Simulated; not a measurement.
What holes 7.0×10^21 cm⁻³ does to Ta2O5

Start from Ta2O5 (space group Pmmm, No. 47; a = 3.670 Å, b = 3.859 Å, c = 6.433 Å; a cell from a computed database, its experimental status unchecked).

Now apply this change: 0.638 holes added to each cell, a density of 7.0×10^21 cm⁻³, with a uniform compensating background at fixed cell and a 300 K Fermi–Dirac width.

The values are results of PBEsol, no spin-orbit coupling, not measurements. k-mesh 13×12×7 (Γ-centred); smearing 0.0259 eV (Fermi–Dirac).

* **Gap between the host's bands**: 1.44 eV (base 0.32 eV)
* **Gap character**: indirect, from the S–R line to X (base also indirect, from the S–R line, where the top valence band is nearly flat, to X)
* **Largest internal atomic displacement**: 0.015 Å
* **Fermi level relative to the doped band's edge (positive inside the band; to 0.05 eV)**: +0.40 eV

Final structure:

```
Ta2O5
1.0
    3.67004     0.00000     0.00000
    0.00000     3.85904     0.00000
    0.00000     0.00000     6.43317
Ta O
2 5
Direct
  0.50000   0.00000   0.50000
  0.00000   0.00000   0.00000
  0.50000   0.50000   0.50000
  0.00000   0.00000   0.68155
  0.00000   0.00000   0.31845
  0.00000   0.50000   0.00000
  0.50000   0.00000   0.00000
```
Cell charge +0.637784.

Charged cell with a jellium background: band edges are those of the host's band count, energies are not comparable with the neutral cell, and many-body gap narrowing is missing. Spin-orbit coupling, missing from the scalar runs, can matter with Ta. No phonon test of stability was made.
